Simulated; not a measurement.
A periodic model of molten Si₂₄O₄₈Cu: The frame is taken from the liquid, at a set temperature of 3500 K (mean kinetic temperature of the stretch 3537 K), run with the CHGNet potential and a short-range wall. O atoms were pushed apart under 1.9 Å during the dynamics, to hinder bonds among them. The volume is set by the preparation, not predicted. It is a model cell: composition and starting density were chosen by hand, and all elements were melted together. Levels lie close to the Fermi energy in this frame, and no moments were tried. The stretch lasted under a few ps.

```xyz
73
Lattice="10.3209 0.0000 0.0000 0.0000 10.3209 0.0000 0.0000 0.0000 10.3209" Properties=species:S:1:pos:R:3 pbc="T T T"
Si     4.6038     6.4630     4.6459
Si     7.6926     2.9809     3.6222
Si     3.5866     4.8848     1.9727
Si     6.2805     1.0967    10.2268
Si     0.7716     6.6493     0.7681
Si     5.8849     5.9824     0.2017
Si     6.4668     3.1908     6.2822
Si     0.9905     5.2622     5.9385
Si     8.9508     6.3493     0.0979
Si    10.2348     3.9728     2.2001
Si     2.0022     1.3933     8.4080
Si     3.6191     3.9124     7.3588
Si     6.5971     8.1238     6.0299
Si     2.8467     9.8306     2.5211
Si     8.0508     0.5791     5.6273
Si     0.6064    10.0283     6.4431
Si     2.2722     6.0373     8.5065
Si     8.6749     5.4170     7.1354
Si     1.0204     1.3541     0.8091
Si     9.4394     0.8234     8.8014
Si     5.3658     9.2871     0.7644
Si     1.9375     7.7087     4.8483
Si     4.8807     2.3154     2.1696
Si     5.2304     6.6654     7.8789
O      7.8640     7.0219     6.4635
O      3.9966     5.4687     3.3808
O     10.0446     5.2191     1.0344
O      7.7853     1.4224     9.3570
O      4.5276     5.1018     0.7487
O      1.7318     0.2450     7.4339
O      1.8024     0.2967     1.8516
O      5.0636     5.9201     6.3583
O      1.8981     5.3815     1.8433
O      4.8917     2.1688     0.3416
O      8.6504     3.8058     2.7479
O      6.2609     2.4676     3.0918
O      2.7341     4.4755     8.6798
O      4.2946     0.8551     2.9624
O     10.0167     7.8015     0.3572
O      3.3790     3.2589     2.3624
O      7.9334     1.4182     4.3432
O      6.8212     0.3063     1.1635
O      2.2955     4.0535     6.0208
O      5.4461    10.1276     9.7263
O      6.3616     6.3877     8.9270
O      9.6726     0.1983     5.5252
O      0.5269     2.6411     1.6087
O      1.0790     6.2677     7.5223
O      3.3160     6.9900     5.6579
O      5.6094     7.6489     0.6999
O      9.0275     5.5945     8.8151
O      7.3956     5.8062     0.8655
O      4.8603     3.4934     6.5776
O      1.2626     6.3386     4.8713
O      3.7447     6.7574     8.4793
O     10.1355     0.5009     0.2981
O      0.3979     1.8155     8.3107
O      7.3159     4.4427     7.3651
O      1.7315     6.2850     9.9566
O      3.8364     9.0250     1.3699
O      9.6047     9.8745     7.7022
O      1.3859     8.8808     5.8411
O      2.8271     2.5841     7.6630
O      2.6130     8.9269     3.8036
O      6.8456     3.8608     4.8207
O      5.5928     8.1476     7.3928
O      2.1107     1.5733     9.9491
O      6.9564     9.6236     5.5474
O      0.5972     4.4104     3.7440
O      5.9094     7.6878     4.5688
O      9.7731     4.7170     6.2195
O      7.2708     1.7551     6.4667
Cu     9.1166     3.1070     9.0639
```

Computed with PBE, scalar-relativistic without spin-orbit coupling (plane waves to 420 eV, PAW). Sampling: the zone centre alone; Fermi-Dirac width 0.1 eV; no spin polarisation, though the count of electrons is odd. One k-point is coarse where levels lie close to the Fermi energy, as here: forces can move by some tenths of an eV/Å on a denser mesh.

### Question
What static pressure (without the ions' kinetic part) does the frame have on this sampling and cutoff?

### Answer
-0.96 GPa

### Question
Which atoms bear the largest forces, and how large is the r.m.s. force component?

### Answer
Si14 (9.59 eV/Å along [1.00, 0.00, 0.09]), Si12 (7.91 eV/Å along [-0.99, 0.03, -0.16]), Si10 (7.78 eV/Å along [0.29, 0.30, 0.91]), Si5 (7.55 eV/Å along [0.69, -0.29, 0.67]), O63 (7.11 eV/Å along [-0.01, -0.98, 0.18]), Si3 (6.94 eV/Å along [-0.94, -0.26, 0.21]), O31 (6.77 eV/Å along [-0.78, 0.51, -0.35]), Si22 (6.60 eV/Å along [0.79, 0.55, 0.26]). The r.m.s. component is 2.53 eV/Å.
